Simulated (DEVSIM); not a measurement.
Device: TiN/SiO2/n-Si capacitor, at 300 K.

Layer 1 from the left is SiO2, thickness (nm) 16.0. Layer 2 from the left is Si, thickness (nm) 9600, Nd (cm⁻³) 3.6e15.

Metal gate on the left, work function 4.7 eV. Fixed charge at the semiconductor interface 5.1e10 cm⁻² (in units of +e); interface traps 1e11 cm⁻² eV⁻¹, uniform in energy, neutral level at 0.7 of the gap above the valence band.

This is a model device: material constants are rounded textbook-type values typed into the input, and sizes, dopings and lifetimes were drawn at random. Values at 300 K.

SiO2: gap (eV) 9, affinity (eV) 0.9, permittivity 3.9. Si: gap (eV) 1.124, affinity (eV) 4.05, permittivity 11.7, Nc (cm⁻³) 2.86e19, Nv (cm⁻³) 3.1e19.

Model (solved in DEVSIM): 1D Poisson equation in equilibrium, Boltzmann statistics, complete ionisation; no quantum confinement or tunnelling. Metal contacts follow the ideal Schottky-Mott rule: no Fermi-level pinning, no interface dipoles.

Problem. What does the simulation give for the minimum of the low-frequency capacitance, the threshold voltage (band bending 2φF)?

Solution. minimum of the low-frequency capacitance 0.0341 μF/cm²; threshold voltage (band bending 2φF) -0.45 V.
